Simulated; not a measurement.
Results of HSE06 (plane waves, PAW) for CaSnSe3 (model structure, started from the cubic perovskite type, Pm-3m, No. 221, 5 atoms in the cell).

Output (set-up and result lines):

```
WARN output.stress: scf.exx.energy_threshold = 1e-6 eV is looser than the 5e-8 eV advised for a stress under a hybrid functional (1e-8 eV for each atom of the …
Crystal: 5 atoms, lattice volume = 141.524 Å³
Basis set: ecut = 460 eV, 3191 PW (Γ), exchange–correlation on 80×80×80 points (8 copies of the dense FFT grid, shifted against one another)
Bands: 44, of which v1, the nominal top of the filled ones, is band 36 counted from 1 (35 counted from 0)
Symmetry: 48 space group operations
Space group: Pm-3m (ITA 221), of the structure as read, at distance tolerance 5.2e-5 Å
k-points: 20 of 216
SCF iter   1: F=—  HF=-24250.784301 eV  |F-HF|=—  |Δ(HF+E_count)|=         —  Δρ=1.55e-3  dr2=5.11e-3
SCF iter   2: F=—  HF=-24250.785030 eV  |F-HF|=—  |Δ(HF+E_count)|=   7.29e-4  Δρ=8.90e-4  dr2=1.94e-3
  ...
SCF 1 converged in 9 iterations: F = -24250.785429 eV  dr2 = 3.29e-10
Crystal: 5 atoms, lattice volume = 141.524 Å³
Initial density: handed on by an earlier stage of this run
Crystal: 5 atoms, lattice volume = 141.524 Å³
SCF iter   6: F=—  HF=-24260.268993 eV  |F-HF|=—  |Δ(HF+E_count)|=   1.60e-8  Δρ=9.69e-7  dr2=2.00e-9
SCF iter   7: F=-24260.268993 eV  HF=-24260.268993 eV  |F-HF|=3.64e-12  |Δ(HF+E_count)|=  7.02e-10  Δρ=1.12e-7  dr2=4.12e-11
SCF 3 converged in 7 iterations: F = -24260.268993 eV  dr2 = 4.12e-11
Free energy (F): -24260.268993 eV
Internal energy: -24260.257280 eV  (E = F + TS)
E sigma→0 (E₀):  -24260.263137 eV
Fermi energy:    6.981707 eV
--- Forces (eV/Å), atoms counted from 1 ---
  atom   1  Ca    -0.00000000     0.00000000     0.00000000
  atom   2  Sn     0.00000000     0.00000000    -0.00000000
  atom   3  Se    -0.00000000    -0.00000000     0.00000000
  atom   4  Se    -0.00000000    -0.00000000    -0.00000000
  atom   5  Se     0.00000000     0.00000000     0.00000000
--- Stress (GPa, compression-positive) ---
        0.361985       0.000000       0.000000
        0.000000       0.361985       0.000000
        0.000000       0.000000       0.361985
  P = ⅓ Tr σ = 0.3620 GPa (3.620 kbar)
```

Question: Write an input file that could have produced this run (the log leaves some choices open).

Answer: Several could match; the one computed here: 
Input:
```yaml
crystal:
  lattice:
    - [5.2112687586, 0.0, 0.0]
    - [0.0, 5.2112687586, 0.0]
    - [0.0, 0.0, 5.2112687586]
  atoms:
    - { symbol: Ca, position: [0.0, 0.0, 0.0] }
    - { symbol: Sn, position: [0.5, 0.5, 0.5] }
    - { symbol: Se, position: [0.0, 0.5, 0.5] }
    - { symbol: Se, position: [0.5, 0.5, 0.0] }
    - { symbol: Se, position: [0.5, 0.0, 0.5] }
basis:
  ecutwfc: 460
  ecutrho_ratio: 4
  xc_grid: 2
kpoints:
  mp_grid: { grid: [6, 6, 6] }
hamiltonian:
  xc: hse06
  dispersion: none
  pseudopotentials: { kind: paw }
scf:
  occupations: { method: fermi_dirac, width: 0.05 }
  convergence: { dr2_threshold: 0.0000000005 }
output:
  forces: true
  stress: true
  eigenvalues: true
```

The PAW data were made under PBE.

Note: the run warned that the count of filled bands differs between k points. Note: HSE06 gives no gap here: on the k-mesh, the bands overlap by 1.3 eV. Note: the relaxation could raise the start's symmetry but not lower it, so the cell can be a saddle point. Note: cell and atoms aren't relaxed at this level (pressure 0.4 GPa).

Cost on a shared machine: about 8 core-minutes (a rough figure).

A model structure was made by putting elements into a prototype or built by hand; it is no filed structure, need not be a known phase, and can be a saddle point held by its symmetry.
